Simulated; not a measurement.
## A computed series for GaN: response to strain

Take GaN in the wurtzite structure (space group P6_3mc, No. 186; a = 3.183 Å, c = 5.185 Å) as the base. Axes: x lies along a and z along c of the hexagonal cell.

Strains are applied to the cell and any free atomic positions relax.

The values are results of PBEsol/PAW, no spin-orbit coupling, not measurements.

Notes on the quantities. energy relative to the base: free energy F.

```csv
uniaxial strain ε_xx (%),energy relative to the base (meV/atom)
-3,11.5
-2.4,?
-1.8,4.1
-1.2,1.8
-0.6,0.4
0,0.0
```

**Question.** Fit ΔE = Aε² + Bε³ (ε in %) to the rows shown and predict the withheld row.

**Answer.** Least squares on the printed values gives A = 1.24 and B = -0.014 meV/atom (largest residual 0.0 meV/atom); this predicts 7.3 meV/atom, and the run gives 7.3 meV/atom, in agreement.

No phonon test of stability was made.
